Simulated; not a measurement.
## Mg3Sb2: response to strain

Take Mg3Sb2 (space group P-3m1, No. 164; a = 4.596 Å, c = 7.272 Å) as the base. Axes: x lies along a and z along c of the hexagonal cell.

Strains are applied to the cell and any free atomic positions relax; under stress the whole cell relaxes.

All numbers come from Kohn–Sham DFT with the PBE functional, run with PAW and 420 eV plane waves, scalar-relativistic without spin-orbit coupling.

Notes on the quantities. energy relative to the base: free energy F.

| change | volume per atom | band gap | energy relative to the base |
|---|---|---|---|
| base | 26.60 Å³ | 0.15 eV | 0 meV/atom |
| isotropic strain −4.83 % | 22.93 Å³ | zero | +86 meV/atom |
| isotropic strain −2.23 % | 24.86 Å³ | 0.19 eV | +17 meV/atom |
| uniaxial stress, 0.5 GPa tension along z | 26.73 Å³ | 0.19 eV | +0.3 meV/atom |

Spin-orbit coupling, missing from the scalar runs, can matter with Sb. Stability under load was not tested beyond the relaxation. All final runs are without spin polarisation. Gaps under 0.05 eV, about the width of the smearing, are given as zero. A zero or small gap of Mg3Sb2 can be the functional's error rather than a property of the material.
